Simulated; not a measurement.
Take InP in the zinc blende structure (space group F-43m, No. 216; a = 5.960 Å) as the base. Axes: x, y, z lie along the cube axes.

(Cell as relaxed with PBE.)

Levels (PAW, earlier PAW set): PBE (420 eV, scalar-relativistic without spin-orbit coupling); r2SCAN (500 eV, scalar-relativistic without spin-orbit coupling).

Each level relaxes its own structure.

```tsv
base	PBE	r2SCAN
volume per atom	26.46 Å³	25.77 Å³
lattice parameter a	596.0 pm	590.7 pm
band gap	0.44 eV	1.02 eV
```

Modification: tensor shear ε_yz = −0.50 % (engineering shear γ = -0.0100); the atoms relax in the strained cell.

| quantity | PBE | r2SCAN |
|---|---|---|
| shortest interatomic distance | 257.8 pm | 255.5 pm |
| stress (xx, yy, zz, yz, xz, xy; compression positive) | (0.00, 0.00, 0.00, 0.41, 0.00, 0.00) GPa | (0.01, 0.01, 0.01, 0.46, 0.00, 0.00) GPa |
| energy relative to the base (free energy F) | +0.3 meV/atom | +0.4 meV/atom |

PBE's shortest interatomic distance lies 2.25 pm above r2SCAN's (0.9 %). Neither level is exact; r2SCAN is the comparison here, not a measurement.

No phonon test of stability was made.
